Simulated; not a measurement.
Start from TaN in the rock salt structure (space group Fm-3m, No. 225; a = 4.416 Å; relaxed with 0.1 eV smearing). Axes: x, y, z lie along the cube axes.

All numbers come from PBE (PAW, no spin-orbit coupling), earlier PAW set.

Strains are applied to the cell and any free atomic positions relax; under biaxial strain the out-of-plane vector relaxes too.

One change was made to it. Results:

| quantity | base | after |
|---|---|---|
| energy relative to the base (free energy F) | 0 meV/atom | +4.4 meV/atom |
| pressure (mean of the normal stresses, compression positive) | 0.0 GPa | 4.6 GPa |
| band gap | zero | zero |

Q: What was done to the base?
A. biaxial strain −1.08 %, plane normal [001], relaxed out of plane
B. strain tensor (xx, yy, zz, yz, xz, xy) = (+0.46, +1.68, −0.45, −0.88, +0.05, +0.97) %
C. tensor shear ε_xz = −1.56 %
D. uniaxial strain ε_zz = −1.31 %

A: D, uniaxial strain ε_zz = −1.31 %. For comparison, the energy relative to the base in the other runs: tensor shear ε_xz = −1.56 % gives +2.1 meV/atom; strain tensor (xx, yy, zz, yz, xz, xy) = (+0.46, +1.68, −0.45, −0.88, +0.05, +0.97) % gives +8.3 meV/atom; biaxial strain −1.08 %, plane normal [001], relaxed out of plane gives +6.6 meV/atom.

No phonon test of stability was made. All final runs are without spin polarisation. This is not the structure that TaN has at room temperature and ambient pressure.
